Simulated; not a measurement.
**ZnInGaO4, response to strain**

Start from ZnInGaO₄ (space group R3m, No. 160).

```yaml
crystal:
  lattice:
    - [1.67799, 0.96879, 8.70467]
    - [-1.67799, 0.96879, 8.70467]
    - [0.00000, -1.93758, 8.70467]
  atoms:
    - { symbol: In, position: [0.99692, 0.99692, 0.99692] }
    - { symbol: Ga, position: [0.21295, 0.21295, 0.21295] }
    - { symbol: Zn, position: [0.78119, 0.78119, 0.78119] }
    - { symbol: O, position: [0.13648, 0.13648, 0.13648] }
    - { symbol: O, position: [0.87897, 0.87897, 0.87897] }
    - { symbol: O, position: [0.28877, 0.28877, 0.28877] }
    - { symbol: O, position: [0.70472, 0.70472, 0.70472] }
```

Cartesian axes are those of the cell as printed.

Strains are applied to the cell and any free atomic positions relax; under biaxial strain the out-of-plane vector relaxes too.

Method: PBE (PAW, scalar-relativistic without spin-orbit coupling), earlier PAW set.

Notes on the quantities. energy relative to the base: free energy F.

```json
[
 {"variant": "base", "width of the top valence band": "0.45 eV", "volume per atom": "12.13 Å³", "energy relative to the base": "0 meV/atom"},
 {"variant": "biaxial strain −3.73 %, plane normal [001], relaxed out of plane", "width of the top valence band": "0.85 eV", "volume per atom": "11.62 Å³", "energy relative to the base": "+30 meV/atom"},
 {"variant": "biaxial strain −1.21 %, plane normal [001], relaxed out of plane", "width of the top valence band": "0.54 eV", "volume per atom": "11.97 Å³", "energy relative to the base": "+2.9 meV/atom"},
 {"variant": "biaxial strain −0.54 %, plane normal [001], relaxed out of plane", "width of the top valence band": "0.48 eV", "volume per atom": "12.06 Å³", "energy relative to the base": "+0.6 meV/atom"},
 {"variant": "biaxial strain +4.09 %, plane normal [001], relaxed out of plane", "width of the top valence band": "0.49 eV", "volume per atom": "12.62 Å³", "energy relative to the base": "(withheld)"},
 {"variant": "isotropic strain −4.82 %", "width of the top valence band": "0.68 eV", "volume per atom": "10.46 Å³", "energy relative to the base": "(withheld)"},
 {"variant": "isotropic strain +2.22 %", "width of the top valence band": "(withheld)", "volume per atom": "12.95 Å³", "energy relative to the base": "+24 meV/atom"},
 {"variant": "uniaxial strain ε_yy = +1.02 %", "width of the top valence band": "–", "volume per atom": "12.25 Å³", "energy relative to the base": "+0.9 meV/atom"},
 {"variant": "tensor shear ε_xz = +1.54 %", "width of the top valence band": "–", "volume per atom": "12.13 Å³", "energy relative to the base": "(withheld)"}
]
```

Q: Complete the table.

A: 
- biaxial strain +4.09 %, plane normal [001], relaxed out of plane, energy relative to the base: +27 meV/atom
- isotropic strain −4.82 %, energy relative to the base: +146 meV/atom
- isotropic strain +2.22 %, width of the top valence band: 0.33 eV
- tensor shear ε_xz = +1.54 %, energy relative to the base: +2.1 meV/atom

The levels and masses belong to the bands next to the band gap. Stability against distortions was not tested.
